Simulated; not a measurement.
Data:

```xyz
6
Lattice="4.1911 0.0000 0.0000 0.0000 5.9271 0.0000 0.0000 0.0000 19.1911" Properties=species:S:1:pos:R:3 pbc="T T T"
S      3.1433     2.9284     7.3768
Cd     1.0478     1.7003     7.8703
S      5.2389     5.7627     9.5955
Cd     3.1433     4.2429     9.5955
S      7.3344     8.8555    11.8142
Cd     5.2389     7.6274    11.3208
```

No spin polarisation.

Level of theory: PBE, scalar-relativistic without spin-orbit coupling, earlier PAW set. k-mesh 8×6×1 (Γ-centred); smearing 0.05 eV (Fermi–Dirac). The cell is a slab with vacuum along z.

**Question.** Predict the band gap and valence-band top at Γ.

**Answer.** Band gap: 1.75 eV
Valence-band top at Γ (three highest levels, from the VBM): 0.00, -0.34, -0.37 eV

Stability against distortions was not tested. The cell was made from CdS in the zinc blende structure (space group F-43m, No. 216) by this change: a free-standing slab of 3 layers (6 atoms, 2 a layer) is cut normal to [110], with 15 Å of vacuum and the in-plane cell held at bulk.
